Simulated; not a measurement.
Subject: the energy of configuration A over configuration B. The value is E(A) − E(B). The adsorbates are different isomers, so it holds the energy between the isomers as well as the difference in their binding to the surface.

Cell A: a slab of Cu (fcc, Fm-3m) cut along (100), 43 atoms, square cell of 7.70 Å (59.3 Å²), symmetry P1, 9.6 Å thick under 16 Å of vacuum, in-plane vectors held at the crystal's; planes from bottom to top: Cu9 × 4 | H2O | C2 | H2, its two faces unlike (dipole correction applied); added, foreign or displaced atoms, above the top plane: C2H4O (acetaldehyde, CH3CHO) bound through O to 1 Cu at 2.13 Å; spin state with PBE: run without spin, k-point mesh 5×5×1.
```xyz
43
Lattice="7.6982 0.0000 0.0000 0.0000 7.6982 0.0000 0.0000 0.0000 25.2724" Properties=species:S:1:pos:R:3 pbc="T T T"
Cu     1.2143     1.2883     7.9554
Cu     3.7755     1.2891     7.9566
Cu     6.3443     1.2890     7.9658
Cu     1.2143     3.8513     7.9555
Cu     3.7756     3.8506     7.9567
Cu     6.3443     3.8508     7.9659
Cu     1.2142     6.4189     7.9659
Cu     3.7756     6.4189     7.9667
Cu     6.3440     6.4189     7.9818
Cu    -0.0625     0.0115     9.7288
Cu     2.4944     0.0112     9.7291
Cu     5.0530     0.0128     9.7288
Cu    -0.0629     2.5698     9.7287
Cu     2.4938     2.5697     9.7232
Cu     5.0544     2.5698     9.7292
Cu    -0.0624     5.1282     9.7291
Cu     2.4944     5.1285     9.7291
Cu     5.0530     5.1270     9.7287
Cu     1.2287     1.3024    11.5829
Cu     3.7603     1.3013    11.5780
Cu     6.3458     1.2805    11.5424
Cu     1.2287     3.8370    11.5829
Cu     3.7604     3.8385    11.5776
Cu     6.3457     3.8593    11.5424
Cu     1.2086     6.4190    11.5468
Cu     3.7824     6.4191    11.5431
Cu     6.3432     6.4190    11.5411
Cu    -0.0759    -0.0006    13.3132
Cu     2.4979    -0.0214    13.3130
Cu     5.0630     0.0012    13.3151
Cu    -0.1012     2.5699    13.3046
Cu     2.5171     2.5706    13.4769
Cu     5.0872     2.5696    13.2978
Cu    -0.0758     5.1400    13.3132
Cu     2.4977     5.1607    13.3131
Cu     5.0628     5.1393    13.3145
C      2.9042     2.5676    16.5841
H      2.3942     2.5358    17.5722
C      4.3894     2.6221    16.5683
H      4.7203     3.4945    15.9757
H      4.7820     1.7381    16.0323
H      4.8158     2.6653    17.5769
O      2.1944     2.5526    15.5778
```

Cell B: a slab of Cu (fcc, Fm-3m) cut along (100), 43 atoms, square cell of 7.70 Å (59.3 Å²), symmetry P1, 8.3 Å thick under 16 Å of vacuum, in-plane vectors held at the crystal's; planes from bottom to top: Cu9 × 4 | C2H4O, its two faces unlike (dipole correction applied); added, foreign or displaced atoms, above the top plane: C2H4O (vinyl alcohol, CH2=CHOH) bound through C to 1 Cu at 2.26 Å; spin state with PBE: run without spin, k-point mesh 5×5×1.
```
CELL_PARAMETERS angstrom
      7.69821     0.00000     0.00000
      0.00000     7.69821     0.00000
      0.00000     0.00000    24.19268
ATOMIC_POSITIONS crystal
  Cu 0.17475 0.16983 0.33087
  Cu 0.50746 0.16993 0.33089
  Cu 0.84112 0.16983 0.33128
  Cu 0.17486 0.50232 0.33081
  Cu 0.50749 0.50231 0.33077
  Cu 0.84112 0.50241 0.33115
  Cu 0.17455 0.83606 0.33134
  Cu 0.50729 0.83619 0.33133
  Cu 0.84096 0.83613 0.33196
  Cu 0.00869 0.00402 0.40411
  Cu 0.34105 0.00390 0.40421
  Cu 0.67321 0.00411 0.40413
  Cu 0.00881 0.33620 0.40415
  Cu 0.34127 0.33617 0.40395
  Cu 0.67359 0.33627 0.40414
  Cu 0.00870 0.66802 0.40401
  Cu 0.34115 0.66822 0.40407
  Cu 0.67322 0.66803 0.40407
  Cu 0.17713 0.17178 0.48066
  Cu 0.50544 0.17218 0.48085
  Cu 0.84105 0.16888 0.47921
  Cu 0.17746 0.50072 0.48073
  Cu 0.50530 0.50053 0.48086
  Cu 0.84130 0.50356 0.47915
  Cu 0.17356 0.83558 0.47892
  Cu 0.50801 0.83567 0.47898
  Cu 0.84071 0.83596 0.47884
  Cu 0.00696 0.00159 0.55187
  Cu 0.34055 0.99853 0.55192
  Cu 0.67376 0.00170 0.55198
  Cu 0.00584 0.33605 0.55174
  Cu 0.34183 0.33653 0.56137
  Cu 0.67863 0.33732 0.55200
  Cu 0.00718 0.67003 0.55212
  Cu 0.34116 0.67328 0.55247
  Cu 0.67444 0.67018 0.55242
  C  0.28988 0.32224 0.65302
  C  0.46300 0.31707 0.66560
  H  0.22297 0.44639 0.65648
  H  0.21070 0.20502 0.65548
  H  0.53918 0.43507 0.67181
  O  0.56026 0.17385 0.67305
  H  0.49627 0.07131 0.66007
```

All numbers come from an electronic-structure code, plane waves with PAW, its PAW set soft_1, cutoff 420 eV, 500 eV for r2SCAN. The structures are at rest with PBE, within the held lattices; other levels are single points on them. Neutral cells; Fermi-Dirac smearing of at most 0.10 eV in the solids, energies taken to zero width. The lattices are those relaxed with PBE, so at other levels the solids can be strained, which adds to the spread. Larger cells are relaxed from a start prepared with the learned potential CHGNet, on a coarser mesh till forces fall under 0.03 eV/Å, which some starts already meet. A dispersion term (D3(BJ), or D4 for r2SCAN) was computed beside these levels and is taken off wherever the name lacks it. No zero-point or thermal terms. No structure search was made; lower ones may exist. No Hubbard U is applied. Values are for these cell sizes.

Predict the value from PBE.

-0.29 eV for A less B, so A lies lower.

What do the other levels give, and how wide is the spread?


| Functional | value (eV) | less PBE |
|---|---|---|
| r2SCAN | -0.27 | 0.02 |

The levels span only 0.02 eV, too little to tell them apart.
